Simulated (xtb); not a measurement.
xtb 6.7.1, GFN2-xTB: In(H)(F)2(AsH3) ([AsH3].[F][InH][F]), 8 atoms. The geometry is a generated start, not checked to be a minimum at this level.

run flags: --grad
method: GFN2-xTB
--acc: 1 (default)
--etemp (K): 300 (default)
basis functions: 32
valence electrons: 26

```xyz
8

In     0.7208     1.4537     0.2928
H      2.2325     2.1117     0.0539
F      0.1413     0.9481     2.0907
F     -0.7396     1.8717    -0.9630
As    -0.1367    -1.1650    -0.3381
H     -0.6419    -1.7608    -1.6190
H     -1.5153    -0.9403     0.1698
H     -0.0612    -2.5189     0.3130
```

One run each on 1 thread. Values of broydamp tried: 0.02, 0.05, 0.1, 0.2, 0.4 (default), 0.6, 0.8, 1.

### Question
Which value of broydamp needs the fewest SCC iterations, and what happens away from it?

### Answer
Fewest SCC iterations, within one of each other: 0.4 (default) with 12, 0.6 with 11, 0.8 with 11, 1 with 12. The count rises to 18 at 0.02. All converge to one solution.

| broydamp | SCC iterations | end |
|---|---|---|
| 0.02 | 18 | same solution |
| 0.05 | 17 | same solution |
| 0.1 | 15 | same solution |
| 0.2 | 14 | same solution |
| 0.4 (default) | 12 | same solution |
| 0.6 | 11 | same solution |
| 0.8 | 11 | same solution |
| 1 | 12 | same solution |
